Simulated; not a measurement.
K2Te: energy against strain

K2Te (antifluorite, Fm-3m, 44.138 Å³/atom and stress up to 0.01 GPa in the relaxed cell, cube axes along x, y and z) under a strain ε along a cube axis (axis z), the other axes held. PBEsol in a plane-wave DFT program (PAW, default set), 420 eV, 7×7×7 Γ-centred mesh, Fermi-Dirac smearing 0.05 eV; ions are relaxed, or left where forces stay under 0.02 eV/Å, within the symmetry of each cell.

Here s stands for strain and y for E less E0.

```
strain (%)  E less E0 (meV/atom)
----------  --------------------
-1.50                       0.78
-1.00                       0.35
-0.50                       0.09
0.00                        0.00
0.50                        0.07
1.00                        0.31
1.50                        0.71
3.00                           ?
```

Fit y against s with a parabola, and predict the withheld value at s = 3.00.

Least squares gives y = -0.002 - 0.0221·s + 0.3319·s². Residuals (row less fit): 0.002, -0.002, -0.002, 0.002, 0.000, 0.002, -0.002; standard error 0.002 (degrees of freedom: 4). Twice the quadratic coefficient over the volume, 2 × 0.3319 meV × 10⁴ × 0.1602 / 44.138 Å³, is the elastic constant C11 = 24.10 ± 0.08 GPa (± standard error of the fit, which holds the terms cut off). At the withheld row, y = -0.002 - 0.0221 × 3.0 + 0.3319 × 3.0² = 2.919 meV/atom. The calculation gives 2.87 meV/atom, 0.049 meV/atom below the prediction (1.7 % of the range of y in the table). The row lies outside the fitted rows, so this is an extrapolation. The scatter of the fitted rows lies at the last printed digit.

A polynomial of degree 3 through the 12 other runs of the series gives 2.87 there, so most of the miss is curvature that the fit leaves out. The start is a measured cell from the literature; how it stands against other phases or cation orders wasn't checked. Spin-orbit coupling is left out, which can shift these values for the heavy elements here. Rows are the converged runs of the series near zero and its far end, less any whose ions stayed unrelaxed beside relaxed ones; series whose fitted rows scatter by over a few per cent of the range, as at a crossing or softening among them, aren't shown in this form. Most that stay on the fit to the last digits aren't either.
